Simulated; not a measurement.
A self-consistent single point of SiO2 (P3_221, 9 atoms in the cell) with the unnamed code.

Level of theory: HSE06, PAW files made with PBE (plane waves; the unnamed code).

```yaml
crystal:
  lattice:
    - [4.84822, 0.00000, 0.00000]
    - [-2.42411, 4.19868, 0.00000]
    - [0.00000, 0.00000, 5.35613]
  atoms:
    - { symbol: Si, position: [0.00000, 0.46880, 0.33333] }
    - { symbol: Si, position: [0.53120, 0.53120, 0.00000] }
    - { symbol: Si, position: [0.46880, 0.00000, 0.66667] }
    - { symbol: O, position: [0.14454, 0.73144, 0.54782] }
    - { symbol: O, position: [0.26856, 0.41310, 0.21449] }
    - { symbol: O, position: [0.58690, 0.85546, 0.88115] }
    - { symbol: O, position: [0.73144, 0.14454, 0.45218] }
    - { symbol: O, position: [0.41310, 0.26856, 0.78551] }
    - { symbol: O, position: [0.85546, 0.58690, 0.11885] }
```

Reference input (self-consistent single point, DFT, HSE06, plane waves, PAW files made with PBE): basis.ecutwfc = 420 eV; kpoints.mp_grid.grid = 4 4 3; hamiltonian.xc = hse06; hamiltonian.pseudopotentials = {kind: paw} (the program's default PAW files); scf.occupations.method = fixed. This run's input differs from it in these lines:

Unnamed-code input:
```diff
@@ -19,3 +19,3 @@
 kpoints:
-  mp_grid: { grid: [4, 4, 3] }
+  mp_grid: { grid: [3, 3, 3] }
 hamiltonian:
```

Log, with long lists cut:

```
   [... inner SCF lines left out ...]
SCF 1 stopped early in 5 iterations: F = -5321.890731 eV  dr2 = 7.35e-4
Functional: x = pbe(κ = 0.804, μ = 0.2195149727645171) + 0.25 (exact − pbe) at short range (hse, ω = 0.20786987370883472 Å⁻¹), c = pbe(β = 0.06672455060314922); HSE06 as pw.x's `hse` composes it (authors' and Libxc's form: `xc: wpbeh`)
Exchange kernel: α = 0.2500, screened, ω = 0.2079 Å⁻¹, Wigner–Seitz truncation, v(0) = 1022.2092 eV·Å³, q-mesh 3×3×3, nearest image of the exchange supercell L = 14.54 Å, pair-density grid 24×24×27, without the augmentation charges, whose exchange [...]
SCF 2 stopped early in 5 iterations: F = -5323.132596 eV  dr2 = 4.91e-6
hybrid outer 1: dexx = +1.543e-2 eV, tail = 3.55e-5 eV
Exchange kernel: α = 0.2500, screened, ω = 0.2079 Å⁻¹, Wigner–Seitz truncation, v(0) = 1022.2092 eV·Å³, q-mesh 3×3×3, nearest image of the exchange supercell L = 14.54 Å, pair-density grid 24×24×27, without the augmentation charges, whose exchange [...]
SCF 3 converged in 4 iterations: F = -5323.132810 eV  dr2 = 3.73e-9
hybrid outer 2: dexx = +3.774e-7 eV, tail = 1.49e-8 eV, Δε = 1.68e-3 eV (about 4.45e-5 eV left of the loop's levels), ΔF = 1.26e-3 eV/Å (tail 3.07e-4)
The result ahead of the solve for the band table, with the exchange loop's own table, told since no file at a place of the run's own has it by now …
hybrid SCF converged: 2 outer / 9 inner (+5 warm-up), last move |dexx| = 3.77e-7 eV, tail = 1.49e-8 eV
Stability not checked (fock_operator)
Free energy (F): -5323.132810 eV
Frozen-core exchange: fock
Internal energy: -5323.132810 eV  (E = F + TS)
E sigma→0 (E₀):  -5323.132810 eV
Fermi energy:    1.499885 eV
--- Forces (eV/Å), atoms counted from 1 ---
  atom   1  Si    -0.01160039     0.02009247     0.00000000
   [... lines left out ...]
Free energy (F): -5323.132810 eV
Fermi energy:    1.499913 eV
   [... lines left out ...]
  atom   9  O      0.22826746     0.32688365    -0.23193497
--- Stress (GPa, compression-positive) ---
        9.578183      -0.000000       0.000000
       -0.000000       9.578183       0.000000
        0.000000       0.000000       9.440541
  P = ⅓ Tr σ = 9.5323 GPa (95.323 kbar)
  The stress holds the Pulay correction. Without it, at fixed plane waves, as pw.x and ABINIT print it: P = 9.2879 GPa
```

The run converged, with 14 iterations in all over 3 SCF loops. Against the reference run the free energy hardly moves (within 1 meV/atom), the pressure stays at 9.53 GPa, the largest force stays at 0.461 eV/Å and the gap on the mesh goes from 8.111 to 8.084 eV.

The starting cell comes from a database of computed structures (which also holds hypothetical and non-ambient phases and stackings), without a prior relaxation at this level. Its lattice was rescaled by a random factor within 2.5 % of one. With a pressure of about 10 GPa the cell is away from its equilibrium volume at this level. The unnamed code's pressure includes its estimate of the finite-basis (Pulay) stress.

Cost on one core of a shared machine: roughly 40 s.
